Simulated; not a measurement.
## LaZrNO2 (model structure, started from the LaTiNO2 type, I2₁2₁2₁, No. 24, 10 atoms in the cell): band gap by level of theory

No measured value is used here.

| level (code) | value (eV) |
|---|---|
| LDA | 2.18 |
| PBEsol+SOC | 2.20 (indirect) |
| r²SCAN+SOC | 2.69 (indirect) |
| HSE06 | 3.36 |

Computed values are for a static lattice. Levels without +SOC have no spin–orbit coupling; where heavier elements are present it shifts gaps, mostly down, and can invert bands.  PBEsol+SOC, r²SCAN+SOC: the gap is read on the k mesh or supercell of the run alone and can be too large. Values are at the PBEsol cell. Cutoffs and k meshes differ between the levels. The program's density-functional and Hartree–Fock values are scalar-relativistic unless marked +SOC, with PAW data made under PBE.

A model structure was made by putting elements into a prototype or built by hand; it is no filed structure, need not be a known phase, and can be a saddle point held by its symmetry.

The program is a code for electronic structure.
